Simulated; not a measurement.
Start of a relaxation of Ga(P,As) alloy cell Ga2AsP (zinc blende start), prepared with a machine-learned potential:

```
CELL_PARAMETERS angstrom
     -0.00646     5.62337     5.62319
      5.61719    -0.00052     5.61724
      5.61762     5.61785    -0.00094
ATOMIC_POSITIONS crystal
  Ga 0.98667 0.00515 0.00533
  Ga 0.98712 0.00507 0.50470
  Ga 0.98614 0.50409 0.00456
  Ga 0.98563 0.50372 0.50458
  Ga 0.51433 0.99550 0.99570
  Ga 0.51317 0.99490 0.49806
  Ga 0.51171 0.49580 0.99558
  Ga 0.51181 0.49629 0.49468
  As 0.12943 0.12396 0.12489
  As 0.12821 0.12357 0.62539
  As 0.12667 0.62487 0.12354
  As 0.12689 0.62422 0.62361
  P  0.62333 0.12670 0.12696
  P  0.62400 0.12645 0.62513
  P  0.62286 0.62615 0.12579
  P  0.62207 0.62568 0.62661
```

The numbers are results of PBE (plane waves to 420 eV, PAW), not measurements. No spin–orbit coupling. Its k-point mesh 4×4×4, Fermi–Dirac width 0.01 eV.

Held fixed: nothing of the cell; free forces relaxed under 0.03 eV/Å.

Task: What does it relax into, and how much energy is released?

Result: The energy falls by 0.070 eV, and the end is zinc blende with As and P in alternating layers along a body diagonal of the cubic cell (CuPt-type order). The ideal form of this order is rhombohedral; small displacements left by the relaxation lower the detected space group to P1.

```
CELL_PARAMETERS angstrom
     -0.00207     5.62408     5.62402
      5.62200     0.00006     5.62189
      5.62211     5.62205    -0.00004
ATOMIC_POSITIONS crystal
  Ga 0.99198 0.00297 0.00312
  Ga 0.99221 0.00280 0.50299
  Ga 0.99206 0.50269 0.00291
  Ga 0.99201 0.50263 0.50281
  Ga 0.50784 0.99746 0.99785
  Ga 0.50776 0.99741 0.49822
  Ga 0.50742 0.49745 0.99760
  Ga 0.50724 0.49781 0.49744
  As 0.12558 0.12500 0.12525
  As 0.12545 0.12494 0.62538
  As 0.12517 0.62519 0.12509
  As 0.12509 0.62504 0.62514
  P  0.62505 0.12520 0.12551
  P  0.62518 0.12527 0.62530
  P  0.62503 0.62516 0.12519
  P  0.62496 0.62511 0.62530
```
